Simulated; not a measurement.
# Response to strain in Ru

The reference is Ru in the hcp (Mg type) structure (space group P6_3/mmc, No. 194; relaxed with 0.1 eV smearing).

```
Ru
1.0
    2.72178     0.00000     0.00000
   -1.36089     2.35713     0.00000
    0.00000     0.00000     4.29388
Ru
2
Direct
  0.33333   0.66667   0.75000
  0.66667   0.33333   0.25000
```

Cartesian axes are those of the cell as printed.

Strains are applied to the cell and any free atomic positions relax; under biaxial strain the out-of-plane vector relaxes too.

The values are results of PBE, PAW, 420 eV (no SOC), earlier PAW set, not measurements.

Notes on the quantities. pressure: mean of the normal stresses, compression positive.

```json
[
 {"case": "base", "shortest interatomic distance": "266.1 pm", "pressure": "0.0 GPa"},
 {"case": "biaxial strain −4.59 %, plane normal [001], relaxed out of plane", "shortest interatomic distance": "259.7 pm", "pressure": "26.5 GPa"},
 {"case": "biaxial strain −2.48 %, plane normal [001], relaxed out of plane", "shortest interatomic distance": "265.4 pm", "pressure": "12.6 GPa"},
 {"case": "biaxial strain −1.39 %, plane normal [001], relaxed out of plane", "shortest interatomic distance": "266.1 pm", "pressure": "6.6 GPa"},
 {"case": "biaxial strain −0.47 %, plane normal [001], relaxed out of plane", "shortest interatomic distance": "266.1 pm", "pressure": "2.1 GPa"},
 {"case": "biaxial strain +1.38 %, plane normal [001], relaxed out of plane", "shortest interatomic distance": "266.1 pm", "pressure": "-5.5 GPa"},
 {"case": "isotropic strain +5.56 %", "shortest interatomic distance": "280.9 pm", "pressure": "(withheld)"},
 {"case": "uniaxial strain ε_yy = −5.91 %", "shortest interatomic distance": "260.2 pm", "pressure": "22.8 GPa"},
 {"case": "uniaxial strain ε_yy = −0.62 %", "shortest interatomic distance": "265.6 pm", "pressure": "1.9 GPa"},
 {"case": "tensor shear ε_yz = +1.56 %", "shortest interatomic distance": "262.3 pm", "pressure": "0.3 GPa"}
]
```

Complete the table.


- isotropic strain +5.56 %, pressure: -33.8 GPa

Whether these cells are dynamically stable was not tested. The final runs are not spin-polarised.
